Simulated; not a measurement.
Results of PBE0 form with 20 % exact exchange (PAW) for ZnSnN2 (model structure, started from the alpha NaFeO2 type, R-3m, No. 166, 4 atoms in the cell).

Numerical settings: plane-wave cutoff 460 eV, 10×10×10 k mesh, Fermi–Dirac smearing 0.01 eV, scalar-relativistic PAW data made under PBE.

Cell (relaxed with PBE-D3(BJ)):

```
CELL_PARAMETERS angstrom
      1.58752     0.91656     5.15528
     -1.58752     0.91656     5.15528
      0.00000    -1.83311     5.15528
ATOMIC_POSITIONS crystal
  Sn 0.00000 0.00000 0.00000
  Zn 0.50000 0.50000 0.50000
  N  0.25285 0.25285 0.25285
  N  0.74715 0.74715 0.74715
```

Predict the band gap and smallest direct gap on the k points sampled.


- band gap: 2.08 eV
- smallest direct gap on the k points sampled: 2.26 eV

Note: the relaxation could raise the start's symmetry but not lower it, so the cell can be a saddle point; cell and atoms aren't relaxed at this level (largest force component 0.37 eV/Å, pressure -1.8 GPa).

Spin–orbit coupling is not included.

Computed values are for the static lattice.

A model structure was made by putting elements into a prototype or built by hand; it is no filed structure, need not be a known phase, and can be a saddle point held by its symmetry.

The program is a first-principles code.
